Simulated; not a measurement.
Take TiN in the rock salt structure (space group Fm-3m, No. 225; a = 4.205 Å; relaxed with 0.1 eV smearing) as the base. Axes: x, y, z lie along the cube axes.

Level of theory: Kohn–Sham DFT with the PBEsol functional, run with PAW and 420 eV plane waves, scalar-relativistic without spin-orbit coupling.

Modification: the cell is scaled by 0.9835 in all directions, atoms relaxed at fixed cell.

**Question.** Predict the stress tensor and what it implies for the stiffness.

**Answer.** Stress of the strained cell less that of the base (GPa, compression positive):
```
   16.6     0.0     0.0
    0.0    16.6     0.0
    0.0     0.0    16.6
```

Then B = −ΔP/(ΔV/V₀) with ΔV/V₀ = -0.0487 gives secant stiffness values (nonlinear terms included at this strain): B ≈ 341 GPa.

As a check, the harmonic strain energy −½ V₀ Δσ:ε is 24 meV/atom; the computed energy rise is 22 meV/atom.

Whether these cells are dynamically stable was not tested. All final runs are without spin polarisation.
